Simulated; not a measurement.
## AgCl: pressure series

The reference is AgCl in the rock salt structure (space group Fm-3m, No. 225; a = 5.4475 Å).

Cell and atoms are relaxed at each pressure.

The values are results of Kohn–Sham DFT with the PBEsol functional, run with PAW and 420 eV plane waves, no spin-orbit coupling, not measurements.

```
pressure (GPa)  volume per atom (Å³/atom)
--------------  -------------------------
-2                                 21.016
0                                  20.207
0.9                                19.901
2.1                                     ?
4.5                                18.902
9                                  17.978
15                                 17.055
22.5                               16.186
30                                 15.508
```

**Question.** Fit the third-order Birch–Murnaghan form P(V) = (3B₀/2)[(V₀/V)^(7/3) − (V₀/V)^(5/3)]·[1 + (3/4)(B₀′ − 4)((V₀/V)^(2/3) − 1)] (squares taken in P) to the rows shown and predict the withheld row.

**Answer.** Least squares on the printed values gives V₀ = 20.208 Å³/atom, B₀ = 56.8 GPa, B₀′ = 5.2; this predicts 19.535 Å³/atom, and the run gives 19.534 Å³/atom, in agreement.

Load acts through the strain it causes; cell and atoms are relaxed under it. No phonon test of stability was made. Competing high-pressure phases were not computed.
